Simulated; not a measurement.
Start of a relaxation of MoSi2N4-NoverMo on MoSi2N4-NoverMo on MoSi2N4-NoverMo (facing atoms over hollows or bridges):

```yaml
crystal:
  lattice:
    - [2.88593, 0.00000, 0.00000]
    - [-1.44297, 2.49929, 0.00000]
    - [0.00000, 0.00000, 45.20000]
  atoms:
    - { symbol: N, position: [0.33333, 0.66667, 0.19912] }
    - { symbol: Si, position: [0.00000, 0.00000, 0.21018] }
    - { symbol: N, position: [0.00000, 0.00000, 0.24889] }
    - { symbol: Mo, position: [0.33333, 0.66667, 0.27655] }
    - { symbol: N, position: [0.00000, 0.00000, 0.30420] }
    - { symbol: Si, position: [0.00000, 0.00000, 0.34292] }
    - { symbol: N, position: [0.33333, 0.66667, 0.35398] }
    - { symbol: N, position: [0.66667, 0.33333, 0.42257] }
    - { symbol: Si, position: [0.33333, 0.66667, 0.43363] }
    - { symbol: N, position: [0.33333, 0.66667, 0.47235] }
    - { symbol: Mo, position: [0.66667, 0.33333, 0.50000] }
    - { symbol: N, position: [0.33333, 0.66667, 0.52765] }
    - { symbol: Si, position: [0.33333, 0.66667, 0.56637] }
    - { symbol: N, position: [0.66667, 0.33333, 0.57743] }
    - { symbol: N, position: [0.00000, 0.00000, 0.64602] }
    - { symbol: Si, position: [0.66667, 0.33333, 0.65708] }
    - { symbol: N, position: [0.66667, 0.33333, 0.69580] }
    - { symbol: Mo, position: [0.00000, 0.00000, 0.72345] }
    - { symbol: N, position: [0.66667, 0.33333, 0.75111] }
    - { symbol: Si, position: [0.66667, 0.33333, 0.78982] }
    - { symbol: N, position: [0.00000, 0.00000, 0.80088] }
```

Method: PBE+D3(BJ) (plane waves to 420 eV, PAW). Scalar-relativistic, without spin–orbit coupling; the runs are not spin-polarised. Its k-point mesh 12×12×1, Fermi–Dirac width 0.01 eV. A dipole correction is on.

Held fixed: the whole cell; free forces relaxed under 0.012 eV/Å.

### Question
What does it relax into, and how much energy is released?

### Answer
The energy falls by 0.038 eV, and the end has space group P3m1, which the start had and the run cannot lower; the largest move of an atom within the cell is 0.167 Å (N7).

```yaml
crystal:
  lattice:
    - [2.88593, 0.00000, 0.00000]
    - [-1.44297, 2.49929, 0.00000]
    - [0.00000, 0.00000, 45.20000]
  atoms:
    - { symbol: N, position: [0.33333, 0.66667, 0.20166] }
    - { symbol: Si, position: [0.00000, 0.00000, 0.21328] }
    - { symbol: N, position: [0.00000, 0.00000, 0.25201] }
    - { symbol: Mo, position: [0.33333, 0.66667, 0.27973] }
    - { symbol: N, position: [0.00000, 0.00000, 0.30744] }
    - { symbol: Si, position: [0.00000, 0.00000, 0.34615] }
    - { symbol: N, position: [0.33333, 0.66667, 0.35768] }
    - { symbol: N, position: [0.66667, 0.33333, 0.42208] }
    - { symbol: Si, position: [0.33333, 0.66667, 0.43358] }
    - { symbol: N, position: [0.33333, 0.66667, 0.47229] }
    - { symbol: Mo, position: [0.66667, 0.33333, 0.50000] }
    - { symbol: N, position: [0.33333, 0.66667, 0.52771] }
    - { symbol: Si, position: [0.33333, 0.66667, 0.56641] }
    - { symbol: N, position: [0.66667, 0.33333, 0.57794] }
    - { symbol: N, position: [0.00000, 0.00000, 0.64234] }
    - { symbol: Si, position: [0.66667, 0.33333, 0.65384] }
    - { symbol: N, position: [0.66667, 0.33333, 0.69255] }
    - { symbol: Mo, position: [0.00000, 0.00000, 0.72026] }
    - { symbol: N, position: [0.66667, 0.33333, 0.74799] }
    - { symbol: Si, position: [0.66667, 0.33333, 0.78672] }
    - { symbol: N, position: [0.00000, 0.00000, 0.79834] }
```
